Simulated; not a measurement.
# Thickness series in CdTe

Start from CdTe in the zinc blende structure (space group F-43m, No. 216).

```
CdTe
1.0
    0.00000     3.30902     3.30902
    3.30902     0.00000     3.30902
    3.30902     3.30902     0.00000
Te Cd
1 1
Direct
  0.75000   0.75000   0.75000
  0.00000   0.00000   0.00000
```

Cartesian axes are those of the cell as printed.

Free-standing slabs (2 atom(s) a layer) normal to [110] with 15 Å of vacuum; in-plane cell held at bulk.

All numbers come from PBE (PAW, no spin-orbit coupling).

Notes on the quantities. excess energy per area of both faces: slab less bulk energy over the cell's area: twice a surface energy; layer's space group: with vacuum.

| change | band gap | excess energy per area of both faces | layer's space group | gap character | shortest interatomic distance |
|---|---|---|---|---|---|
| base | 0.59 eV | – | – | – | 5.415 bohr |
| 1 layer | ? | – | Pmm2 (No. 25) | ? | ? |
| 2 layers | 1.94 eV | 0.32 J/m² | Pmn2_1 (No. 31) | direct at Γ | 5.258 bohr |
| 3 layers | 1.47 eV | 0.44 J/m² | Pmm2 (No. 25) | direct at Γ | 5.292 bohr |
| 4 layers | 1.39 eV | 0.39 J/m² | Pmn2_1 (No. 31) | direct at Γ | 5.304 bohr |
| 5 layers | 1.25 eV | 0.41 J/m² | Pmm2 (No. 25) | direct at Γ | 5.293 bohr |
| 6 layers | 1.16 eV | 0.40 J/m² | Pmn2_1 (No. 31) | direct at Γ | 5.301 bohr |
| 7 layers | 1.08 eV | 0.41 J/m² | Pmm2 (No. 25) | direct at Γ | 5.297 bohr |

Q: What belongs in the blanks?

A: 
- 1 layer, band gap: 1.44 eV
- 1 layer, gap character: direct at U
- 1 layer, shortest interatomic distance: 4.994 bohr

Slab and bulk use different k-meshes, which limits the precision of the excess energy. Spin-orbit coupling, missing from the scalar runs, can matter with Te. Stability against distortions was not tested. Labels are those of the standard path for the cell's own space group.
